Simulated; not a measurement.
Base system: BAsO$_{4}$ (space group I-4, No. 82; a = 4.5107 Å, c = 6.7987 Å). Axes: x, y, z lie along a, b, c of the conventional cell.

The change: the symmetric strain tensor [0.0127 -0.0071 0.0109; -0.0071 0.0055 -0.0083; 0.0109 -0.0083 -0.0069], atoms relaxed at fixed cell.

Levels (PAW): PBEsol (420 eV, scalar-relativistic without spin-orbit coupling); r2SCAN (500 eV, no spin-orbit coupling); HSE06 (420 eV, without spin-orbit coupling).

One geometry, relaxed with PBEsol, under each level:

```json
[
 {"level": "PBEsol", "band gap": "4.54 eV", "lowest conduction level above the VBM at special points": "Γ 4.54 eV; Z 5.49 eV; Y 5.53 eV; R 5.54 eV", "pressure": "-4.2 kbar"},
 {"level": "r2SCAN", "band gap": "(withheld)", "lowest conduction level above the VBM at special points": "(withheld)", "pressure": "(withheld)"},
 {"level": "HSE06", "band gap": "6.59 eV", "lowest conduction level above the VBM at special points": "Γ 6.59 eV; Z 7.68 eV; Y 7.73 eV", "pressure": "–"}
]
```

Task: Give the withheld r2SCAN results.

Result: 
- r2SCAN, band gap: 5.26 eV
- r2SCAN, lowest conduction level above the VBM at special points: Γ 5.26 eV; Z 6.28 eV; Y 6.32 eV; R 6.32 eV
- r2SCAN, pressure: -29.5 kbar

Single points use the geometry relaxed with PBEsol. Their cutoffs differ, which shifts pressures a little. The hybrid gap comes from the SCF mesh plus the semilocal run's edge points and a few special points and is an upper bound. Whether these cells are dynamically stable was not tested. k-point labels follow each cell's own Brillouin zone.
